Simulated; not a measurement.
We consider cubic perovskite CsCdF₃, described by r²SCAN-D4 (plane waves, PAW).

Numerical settings: plane-wave cutoff 560 eV, 8×8×8 k mesh, Fermi–Dirac smearing 0.01 eV, scalar-relativistic PAW data made under PBE.

Cell (relaxed at this level):

```
CELL_PARAMETERS angstrom
      4.46636     0.00000     0.00000
      0.00000     4.46636     0.00000
      0.00000     0.00000     4.46636
ATOMIC_POSITIONS crystal
  Cs 0.00000 0.00000 0.00000
  Cd 0.50000 0.50000 0.50000
  F  0.50000 0.00000 0.50000
  F  0.00000 0.50000 0.50000
  F  0.50000 0.50000 0.00000
```

Question: Estimate the band gap and smallest direct gap on the k points sampled that the calculation returns.

Answer: 
* **band gap**: 4.16 eV
* **smallest direct gap on the k points sampled**: 5.40 eV

Note: the relaxation could not lower the start's symmetry, so the cell can be a saddle point above a distorted one.

Spin–orbit coupling is not included.

Computed values are for the static lattice.

Cost on a shared machine: roughly 3 core-minutes.

The program is a code for electronic structure.
